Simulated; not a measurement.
The slab is Si(100) 2x1 dimer surface, one row of 4 dimers, 5 layers, bottom layer H-capped and fixed, every top atom capped by H; cell 7.7 x 15.3 Å; two neighbouring H replaced by SH; about 5 Å thick over the host's atoms, 24 atoms held; the lower dihydride is canted and the layers over it are shifted sideways by a few tenths of an Å, alike in all states. The numbers are results of PBE-D3(BJ) (plane waves to 420 eV, PAW), not measurements. Sampling: 2x1x1 k points. The slab states were run without spin polarisation. Results hold for this slab, coverage and mesh. No zero-point or entropy terms are included. Each state was relaxed from one prepared geometry.

End state of this step: H2S attacks the fragment of TMG (twice exchanged) and alkane forms. Atoms near the product:

| atom | x (Å) | y (Å) | z (Å) |
|---|---|---|---|
| Si(1) | 9.344 | 4.475 | 7.616 |
| H(30) | 8.807 | 4.461 | 9.015 |
| H(31) | 4.616 | 4.462 | 9.015 |
| S(62) | 4.586 | 8.341 | 9.680 |
| S(64) | 8.836 | 8.317 | 9.683 |
| Ga(a0) | 6.712 | 8.598 | 10.267 |
| C(a5) | 6.575 | 5.140 | 11.178 |
| H(a6) | 6.907 | 5.433 | 10.175 |
| H(a7) | 6.595 | 4.047 | 11.253 |
| H(a8) | 5.554 | 5.500 | 11.346 |
| S(c0) | 6.773 | 9.185 | 12.405 |
| H(c1) | 7.248 | 5.571 | 11.927 |
| H(c2) | 5.422 | 9.190 | 12.507 |

Q: What energy does it take to move CH4 into the gas, one a cell, with the surface relaxed behind it, and what are its closest contacts before it leaves?

A: 0.16 eV. Its closest contacts to the rest of the cell: H(a6)...H(30) 2.43 Å, H(a8)...H(31) 2.72 Å, H(a6)...H(31) 2.75 Å.

Here TMG is trimethylgallium.
